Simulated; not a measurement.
```yaml
crystal:
  lattice:
    - [-4.53023, 4.53023, 4.52918]
    - [4.53023, -4.53023, 4.52918]
    - [4.53015, 4.53015, -4.52918]
  atoms:
    - { symbol: Ga, position: [0.99912, 0.25061, 0.75000] }
    - { symbol: Ga, position: [0.99754, 0.49926, 0.50000] }
    - { symbol: Ga, position: [0.99938, 0.74938, 0.24845] }
    - { symbol: Ga, position: [0.25093, 0.00093, 0.75155] }
    - { symbol: Ga, position: [0.00092, 0.99940, 0.00030] }
    - { symbol: Ga, position: [0.25224, 0.25091, 0.50000] }
    - { symbol: Ga, position: [0.25061, 0.49912, 0.25000] }
    - { symbol: Ga, position: [0.50061, 0.74912, 0.75000] }
    - { symbol: Ga, position: [0.24940, 0.75092, 0.00030] }
    - { symbol: Ga, position: [0.50091, 0.00224, 0.50000] }
    - { symbol: Al, position: [0.50084, 0.25084, 0.25142] }
    - { symbol: Al, position: [0.74942, 0.49942, 0.74858] }
    - { symbol: Ga, position: [0.50062, 0.49911, 0.99970] }
    - { symbol: Ga, position: [0.74926, 0.74754, 0.50000] }
    - { symbol: Ga, position: [0.74912, 0.00061, 0.25000] }
    - { symbol: Ga, position: [0.74911, 0.25062, 0.99970] }
    - { symbol: N, position: [0.25074, 0.50074, 0.00000] }
    - { symbol: N, position: [0.24973, 0.74924, 0.74948] }
    - { symbol: N, position: [0.24973, 0.99973, 0.50000] }
    - { symbol: N, position: [0.50029, 0.25029, 0.00765] }
    - { symbol: N, position: [0.25640, 0.24929, 0.24947] }
    - { symbol: N, position: [0.50693, 0.49981, 0.75053] }
    - { symbol: N, position: [0.50021, 0.75131, 0.50000] }
    - { symbol: N, position: [0.75074, 0.00074, 0.00000] }
    - { symbol: N, position: [0.49929, 0.00640, 0.24947] }
    - { symbol: N, position: [0.74981, 0.25693, 0.75053] }
    - { symbol: N, position: [0.74288, 0.49288, 0.50000] }
    - { symbol: N, position: [0.99264, 0.74264, 0.99235] }
    - { symbol: N, position: [0.74977, 0.75025, 0.25052] }
    - { symbol: N, position: [0.99924, 0.99973, 0.74948] }
    - { symbol: N, position: [0.00131, 0.25021, 0.50000] }
    - { symbol: N, position: [0.00025, 0.49977, 0.25052] }
```

The mixing enthalpy is taken against the end members in the zinc blende type (which need not be the stable form of AlN and GaN), relaxed in the same cell and mesh.

The numbers are results of PBE (plane waves to 420 eV, PAW), not measurements. No spin–orbit coupling; PBE gaps are too small against experiment. Its k-point mesh 3×3×3, Fermi–Dirac width 0.01 eV.

**Question.** Give the composition and order of this alloy cell, and its volume, bond lengths, mixing enthalpy and gap.

**Answer.** A 32-atom cell of (Al,Ga)N started in the zinc blende structure, site fractions Al 0.125, Ga 0.875, short-range order -0.05 in the first shell of the mixed sites (0 is random, a negative value favours unlike neighbours), space group Fmm2 at the end, an ordered arrangement that its symmetry holds.
```
Quantity                                                                                               Result
----------------------------------------------------------  -------------------------------------------------
volume per atom                                                                                      11.62 Å³
Ga–N bonds                                                       1.969 Å on average, from 1.964 to 1.982 (56)
Al–N bonds                                                        1.911 Å on average, from 1.909 to 1.917 (8)
mixing enthalpy per site of the mixed sublattice                                                        2 meV
departure of the mean lattice parameter from Vegard's line  under 0.15 %, inside the noise of the relaxations
PBE gap over the mesh and listed points off it                                                        1.81 eV
```
